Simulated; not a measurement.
The parent structure is Pt in the fcc (Cu type) structure (space group Fm-3m, No. 225; relaxed with 0.1 eV smearing).

```
CELL_PARAMETERS angstrom
      0.00000     1.98603     1.98603
      1.98603     0.00000     1.98603
      1.98603     1.98603     0.00000
ATOMIC_POSITIONS crystal
  Pt 0.00000 0.00000 0.00000
```

Cartesian axes are those of the cell as printed.

Method: plane-wave PAW DFT at the PBE level (unnamed code 420 eV), no SOC.

For the base:

```
Item                               Result
-----------------------------  ----------
Shortest interatomic distance  5.308 bohr
Band gap                             zero
```

One thing is altered: a pure shear with ε_xz = ε_zx = -0.0325, atoms relaxed at fixed cell.

### Question
What does the calculation give for the stress, energy relative to the base, shortest interatomic distance and band gap after the change?

### Answer
The stress (xx, yy, zz, yz, xz, xy; compression positive) amounts to (2.2, -1.1, 2.2, 0.0, 5.1, 0.0) GPa; the energy goes up by 16 meV/atom; the shortest interatomic distance decreases by 0.1725 bohr to 5.135 bohr; the band gap is still zero.

The cells carry an imposed strain or load. No phonon test of stability was made. All final runs are without spin polarisation.
